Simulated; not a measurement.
Step 1 of the relaxation of H interstitial in 6H silicon carbide, charge 0: positions (Å) and forces (eV/Å). These are PBE, PAW (plane waves to 420 eV) values and carry that method's errors. 2×2×1 shifted k-points, spin-polarised from a moment of 1 μB. The relaxation began from the geometry relaxed at this charge on fewer k-points. Other starts of this defect can end lower.

```
145
Lattice="9.2849 0.0000 0.0000 0.0000 10.7213 0.0000 0.0000 0.0000 15.1865" Properties=species:S:1:pos:R:3:forces:R:3 pbc="T T T"
Si     0.0068     0.0082     7.5863   -0.0122   -0.0613    0.0316
Si     0.0063    -0.0171    15.1675    0.0102    0.0585    0.0557
Si     0.0699     1.6807     2.5639   -0.0683   -0.0545    0.0065
Si     0.0066     1.7857    12.6285   -0.0152    0.0434    0.0520
Si     0.0092     3.5723     5.0592   -0.0047   -0.0682    0.0552
Si     0.0034     3.5920    10.1161    0.0100    0.0551    0.0246
Si     1.5646     0.8857     5.0622    0.0116   -0.0216    0.0051
Si     1.5531     0.9100    10.1137    0.0021    0.0552    0.0124
Si     1.5523     2.6896     7.5864   -0.0120   -0.0500    0.0132
Si     1.5506     2.6696    15.1707    0.0049    0.0588    0.0555
Si     1.5508     4.4514     2.5432    0.0013   -0.0587   -0.0150
Si     1.5487     4.4712    12.6427   -0.0146    0.0305    0.0333
C      0.0153    -0.0558     1.8918    0.0403    0.1672   -0.0421
C      0.0051     0.0230     9.4895   -0.0206   -0.1547   -0.0218
C      0.0081     1.7754     4.4326    0.0114    0.0354   -0.0179
C      0.0031     1.7766    14.5333    0.0155   -0.0936   -0.0331
C      0.0029     3.5771     6.9512    0.0147    0.0860   -0.0100
C      0.0022     3.5800    12.0163    0.0066   -0.0248   -0.0448
C      1.5550     0.8973     6.9539    0.0052    0.0692   -0.0141
C      1.5533     0.8975    12.0125    0.0069   -0.0226   -0.0349
C      1.5532     2.6487     1.9026    0.0165    0.2233   -0.0716
C      1.5504     2.7035     9.4902   -0.0173   -0.1597   -0.0271
C      1.5498     4.4630     4.4298    0.0004    0.0327   -0.0295
C      1.5452     4.4647    14.5499   -0.0212   -0.0874   -0.0355
Si     0.0058     5.3709     7.5871    0.0016   -0.0790    0.0109
Si    -0.0031     5.3568    15.1694    0.0087    0.0584    0.0517
Si     0.0053     7.1455     2.5347   -0.0082   -0.0739    0.0250
Si     0.0035     7.1513    12.6415    0.0013    0.0384    0.0672
Si     0.0094     8.9350     5.0581    0.0117   -0.0697    0.0363
Si     0.0052     8.9522    10.1179   -0.0015    0.0697    0.0167
Si     1.5536     6.2563     5.0592   -0.0130   -0.0096    0.0283
Si     1.5513     6.2720    10.1186    0.0127    0.0476    0.0173
Si     1.5538     8.0506     7.5861    0.0002   -0.0500   -0.0007
Si     1.5526     8.0314    15.1751    0.0034    0.0667    0.0307
Si     1.5691     9.7951     2.5312   -0.0059   -0.0225    0.0205
Si     1.5529     9.8291    12.6405    0.0052    0.0225    0.0553
C     -0.0157     5.3371     1.9065    0.0646    0.1787   -0.0488
C      0.0038     5.3840     9.4908   -0.0221   -0.1488   -0.0228
C      0.0054     7.1447     4.4277    0.0035    0.0329   -0.0283
C      0.0009     7.1453    14.5459   -0.0128   -0.0817   -0.0267
C      0.0064     8.9391     6.9534    0.0065    0.0726   -0.0120
C      0.0043     8.9410    12.0174    0.0073   -0.0234   -0.0430
C      1.5524     6.2583     6.9538    0.0123    0.0836   -0.0123
C      1.5503     6.2606    12.0188    0.0057   -0.0260   -0.0416
C      1.5569     8.0118     1.8959    0.0063    0.1448   -0.0398
C      1.5522     8.0641     9.4909   -0.0245   -0.1581   -0.0222
C      1.5574     9.8214     4.4248    0.0030    0.0288   -0.0267
C      1.5536     9.8235    14.5430   -0.0142   -0.0945   -0.0369
Si     3.1031     0.0080     7.5836   -0.0011   -0.0693    0.0232
Si     3.0994    -0.0084    15.1749    0.0096    0.0563    0.0384
Si     3.1117     1.7673     2.5321    0.0405   -0.0822    0.0299
Si     3.0972     1.7899    12.6394    0.0099    0.0336    0.0682
Si     3.0986     3.5733     5.0604    0.0034   -0.0796    0.0463
Si     3.0973     3.5921    10.1182    0.0029    0.0622    0.0161
Si     4.6501     0.8935     5.0547    0.0136   -0.0146    0.0075
Si     4.6450     0.9100    10.1139    0.0050    0.0514    0.0149
Si     4.6448     2.6901     7.5882   -0.0082   -0.0577    0.0053
Si     4.6412     2.6758    15.1684    0.0096    0.0709    0.0488
Si     4.6285     4.4557     2.5362   -0.0021   -0.0541    0.0047
Si     4.6431     4.4721    12.6397    0.0060    0.0180    0.0487
C      3.1044    -0.0189     1.8954    0.0347    0.1466   -0.0214
C      3.1003     0.0220     9.4869   -0.0324   -0.1512   -0.0199
C      3.1052     1.7847     4.4252   -0.0070    0.0395   -0.0399
C      3.0958     1.7845    14.5447   -0.0054   -0.0911   -0.0467
C      3.0986     3.5781     6.9544    0.0120    0.0838   -0.0182
C      3.0960     3.5805    12.0186    0.0025   -0.0171   -0.0436
C      4.6516     0.9001     6.9494    0.0056    0.0745   -0.0013
C      4.6418     0.8979    12.0119    0.0001   -0.0285   -0.0457
C      4.6677     2.6667     1.8938   -0.0363    0.1848   -0.0636
C      4.6447     2.7033     9.4911   -0.0269   -0.1582   -0.0252
C      4.6434     4.4646     4.4277    0.0018    0.0456   -0.0329
C      4.6415     4.4662    14.5445   -0.0275   -0.0873   -0.0342
Si     3.0991     5.3704     7.5875   -0.0073   -0.0705    0.0293
Si     3.0935     5.3546    15.1764    0.0193    0.0544    0.0458
Si     3.1013     7.1325     2.5316    0.0129   -0.0648    0.0171
Si     3.0983     7.1506    12.6427   -0.0091    0.0480    0.0506
Si     3.1044     8.9326     5.0561    0.0036   -0.0456    0.0493
Si     3.1000     8.9515    10.1170    0.0068    0.0621    0.0187
Si     4.6452     6.2562     5.0596   -0.0037   -0.0157    0.0176
Si     4.6458     6.2724    10.1182    0.0005    0.0536    0.0141
Si     4.6481     8.0502     7.5868   -0.0063   -0.0468    0.0071
Si     4.6452     8.0347    15.1742    0.0088    0.0659    0.0518
Si     4.6519     9.8245     2.5307   -0.0106   -0.0509   -0.0006
Si     4.6456     9.8299    12.6406   -0.0081    0.0372    0.0468
C      3.0875     5.3375     1.8978    0.0394    0.1678   -0.0315
C      3.0985     5.3839     9.4918   -0.0183   -0.1484   -0.0241
C      3.1010     7.1431     4.4252   -0.0046    0.0222   -0.0307
C      3.0984     7.1447    14.5454   -0.0115   -0.0893   -0.0341
C      3.1022     8.9381     6.9518    0.0103    0.0820   -0.0073
C      3.0993     8.9400    12.0165    0.0048   -0.0256   -0.0460
C      4.6469     6.2581     6.9545    0.0104    0.0764   -0.0210
C      4.6454     6.2611    12.0170    0.0037   -0.0235   -0.0367
C      4.6477     8.0314     1.8964   -0.0216    0.1869   -0.0313
C      4.6472     8.0638     9.4909   -0.0232   -0.1574   -0.0265
C      4.6523     9.8281     4.4238   -0.0057    0.0164   -0.0278
C      4.6464     9.8256    14.5443   -0.0192   -0.0915   -0.0410
Si     6.1956     0.0085     7.5862   -0.0090   -0.0702    0.0213
Si     6.1933    -0.0113    15.1689    0.0149    0.0618    0.0526
Si     6.1813     1.7741     2.5483   -0.0025   -0.0334    0.0061
Si     6.1871     1.7867    12.6230   -0.0062    0.0397    0.0657
Si     6.1835     3.5779     5.0694   -0.0017   -0.0868    0.0435
Si     6.1924     3.5923    10.1148    0.0012    0.0578    0.0195
Si     7.7463     0.8856     5.0633   -0.0220   -0.0071    0.0168
Si     7.7415     0.9102    10.1135    0.0065    0.0491    0.0194
Si     7.7414     2.6892     7.5866   -0.0047   -0.0606    0.0013
Si     7.7212     2.6490    15.0857    0.0092    0.0555    0.0306
Si     7.6807     4.5907     2.6020   -0.0157   -0.0483    0.0206
Si     7.7381     4.4725    12.6326   -0.0013    0.0221    0.0574
C      6.2133     0.0030     1.8944    0.0670    0.1375   -0.0472
C      6.1936     0.0232     9.4894   -0.0259   -0.1499   -0.0254
C      6.2099     1.7936     4.4219    0.0010    0.0235   -0.0054
C      6.1760     1.7752    14.5263   -0.0286   -0.1049   -0.0421
C      6.1928     3.5787     6.9578    0.0088    0.0895   -0.0112
C      6.1905     3.5806    12.0139    0.0042   -0.0174   -0.0461
C      7.7432     0.8973     6.9542    0.0137    0.0771   -0.0124
C      7.7400     0.8989    12.0122    0.0094   -0.0279   -0.0409
C      7.7995     2.6551     1.8455   -0.0771    0.0194    0.1180
C      7.7407     2.7038     9.4899   -0.0246   -0.1543   -0.0263
C      7.7341     4.4686     4.4487    0.0032    0.0317   -0.0139
C      7.7333     4.4601    14.5423   -0.0224   -0.0794   -0.0395
Si     6.1928     5.3724     7.5893   -0.0119   -0.0683    0.0276
Si     6.1857     5.3565    15.1665    0.0063    0.0610    0.0431
Si     6.1850     7.1562     2.5345   -0.0023   -0.0775    0.0329
Si     6.1922     7.1517    12.6406    0.0010    0.0431    0.0566
Si     6.1954     8.9368     5.0593   -0.0119   -0.0539    0.0495
Si     6.1938     8.9525    10.1176    0.0022    0.0673    0.0205
Si     7.7411     6.2731     5.0713    0.0154   -0.0384   -0.0018
Si     7.7415     6.2730    10.1168   -0.0025    0.0542    0.0128
Si     7.7432     8.0542     7.5897   -0.0186   -0.0343    0.0117
Si     7.7386     8.0335    15.1750    0.0070    0.0707    0.0351
Si     7.7460     9.8041     2.5332   -0.0248   -0.0260    0.0036
Si     7.7411     9.8301    12.6388   -0.0094    0.0298    0.0434
C      6.1615     5.3589     1.8931    0.0109    0.1637   -0.0386
C      6.1937     5.3848     9.4917   -0.0184   -0.1501   -0.0216
C      6.1930     7.1466     4.4279   -0.0032    0.0352   -0.0269
C      6.1927     7.1459    14.5433   -0.0169   -0.0820   -0.0291
C      6.1955     8.9391     6.9541    0.0182    0.0754   -0.0129
C      6.1934     8.9415    12.0166    0.0039   -0.0301   -0.0435
C      7.7419     6.2613     6.9598    0.0033    0.0663   -0.0187
C      7.7405     6.2621    12.0165    0.0041   -0.0200   -0.0386
C      7.7387     8.0190     1.8966    0.0258    0.1742   -0.0327
C      7.7421     8.0658     9.4924   -0.0154   -0.1666   -0.0243
C      7.7447     9.8227     4.4259    0.0026    0.0251   -0.0267
C      7.7405     9.8250    14.5427   -0.0167   -0.0953   -0.0351
H     -0.6352     3.3616     1.6868    0.1488    0.0669   -0.0432
```

The cell's energy here lies 0.45 eV above the relaxed end, reached after 17 steps.
